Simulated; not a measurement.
Li under a change: uniaxial strain ε_yy = +0.69 %

The parent structure is Li in the bcc (W type) structure (space group Im-3m, No. 229; a = 3.435 Å; relaxed with 0.1 eV smearing). Axes: x, y, z lie along the cube axes.

One thing is altered: uniaxial strain ε_yy = +0.69 %, all other strain components held at zero; the atoms relax in the strained cell.

Computed with PBE (plane waves to 420 eV, PAW, no spin-orbit coupling). Settings: 27×27×27 k-points, 0.1 eV Fermi–Dirac smearing.

| quantity | base | changed | shift |
|---|---|---|---|
| volume per atom | 20.27 Å³ | 20.41 Å³ | +0.14 Å³ |
| space group | Im-3m (No. 229) | I4/mmm (No. 139) | – |
| shortest interatomic distance | 2.975 Å | 2.982 Å | +0.007 Å |
| energy relative to the base (free energy F) | 0 meV/atom | 0.0 meV/atom | 0.0 meV/atom |
| pressure (mean of the normal stresses, compression positive) | 0.0 GPa | -0.1 GPa | -0.1 GPa |
| band gap | zero | zero | – |
| stress (xx, yy, zz, yz, xz, xy; compression positive) | – | (-0.1, -0.1, -0.1, 0.0, 0.0, 0.0) GPa | – |

Cost of the whole job for the changed cell (relaxation, final SCF and bands): very roughly 30 core-seconds.

Whether these cells are dynamically stable was not tested.

The program is a code for electronic structure.
